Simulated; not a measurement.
How far PBE and PBEsol part for CdTe, strain tensor (xx, yy, zz, yz, xz, xy) = (−0.36, +0.89, −3.59, +0.84, +0.96, +0.73) %

Take CdTe in the rock salt structure (space group Fm-3m, No. 225; a = 6.127 Å; relaxed with 0.1 eV smearing) as the base. Axes: x, y, z lie along the cube axes.

(Cell as relaxed with PBE.)

Levels (PAW): PBE (420 eV, no SOC); PBEsol (420 eV, spin-orbit coupling left out).

Each level relaxes its own structure.

```json
[
 {"base": "volume per atom", "PBE": "28.75 Å³", "PBEsol": "27.01 Å³"},
 {"base": "lattice parameter a", "PBE": "6.127 Å", "PBEsol": "6.000 Å"},
 {"base": "band gap", "PBE": "zero", "PBEsol": "zero"}
]
```

It is then changed as follows: strain tensor (xx, yy, zz, yz, xz, xy) = (−0.36, +0.89, −3.59, +0.84, +0.96, +0.73) %, atoms relaxed at fixed cell.

```tsv
quantity	PBE	PBEsol
pressure (mean of the normal stresses, compression positive)	1.7 GPa	2.1 GPa
energy relative to the base (free energy F)	+12 meV/atom	+14 meV/atom
```

PBE's pressure lies 0.4 GPa below PBEsol's; PBE's energy relative to the base lies 2.0 meV/atom below PBEsol's. Neither level is exact; PBEsol is the comparison here, not a measurement.

Whether these cells are dynamically stable was not tested. The final runs are not spin-polarised. This is not the structure that CdTe has at room temperature and ambient pressure.
